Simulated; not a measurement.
Band offset of CdS/CdSe (110) on InP by the potential line-up, from a (110) superlattice of 7 layers of CdS and 7 of CdSe (both in the zinc blende type), in-plane lattice that of InP; the cell holds Cd14S7Se7 (CdS and CdSe held in this type, which need not be the stable form). Offsets are the edge of CdSe less that of CdS.

Methods: PBE (plane waves to 420 eV, PAW); HSE06 (plane waves to 420 eV, PAW); HSE06 with spin-orbit coupling (plane waves to 420 eV, PAW). Geometries and values that name no level are of the first. Values not marked SOC have no spin–orbit coupling; PBE gaps are too small against experiment. Its k-point mesh 6×4×1, Fermi–Dirac width 0.01 eV. HSE06 ran on meshes of its own (4×3×1, 5×4×5, 4×3×4); its edges and gaps are taken over the mesh and over extra points off it, mostly where PBE has its edges.

```json
[
 {"quantity (eV)": "valence edge over the bulk's mean potential (HSE06)", "CdS": "0.238", "CdSe": "0.191"},
 {"quantity (eV)": "conduction edge over the same (HSE06)", "CdS": "2.244", "CdSe": "1.516"}
]
```

In the superlattice the mean electrostatic potential energy in CdSe lies +0.648 eV against that in CdS (PBE).

Problem. Work out the offsets.

Solution. Valence: 0.191 − (0.238) + (+0.648) = +0.60 eV. Conduction: 1.516 − (2.244) + (+0.648) = -0.08 eV.
